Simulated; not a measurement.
The parent structure is TlBiS$_{2}$ (space group R-3m, No. 166; a = 4.157 Å, c = 22.334 Å (hexagonal axes)).

Calculations: PBE, PAW, 420 eV (without spin-orbit coupling).

For the base:

The electron mass is 0.21 mₑ along c, 0.15 mₑ across (at Γ) and the hole mass comes out as 0.25 mₑ along c, 0.23 mₑ across (at Γ).

One thing is altered: cell and atoms relaxed at a pressure of 4.5 GPa.

Question: What does the calculation give for the electron mass and hole mass after the change?

Answer: The electron mass changes from 0.21 mₑ along c, 0.15 mₑ across (at Γ) to 0.062 mₑ along c, 0.15 mₑ across (at Γ); the hole mass becomes 0.065 mₑ along c, 0.14 mₑ across (at Γ) (base: 0.25 mₑ along c, 0.23 mₑ across (at Γ)).

With Bi and Tl present, leaving out spin-orbit coupling can change the band edges. The levels and masses belong to the bands next to the band gap. Load acts through the strain it causes; cell and atoms are relaxed under it. Effective masses come from finite differences of ±0.01 Å⁻¹. Whether these cells are dynamically stable was not tested.
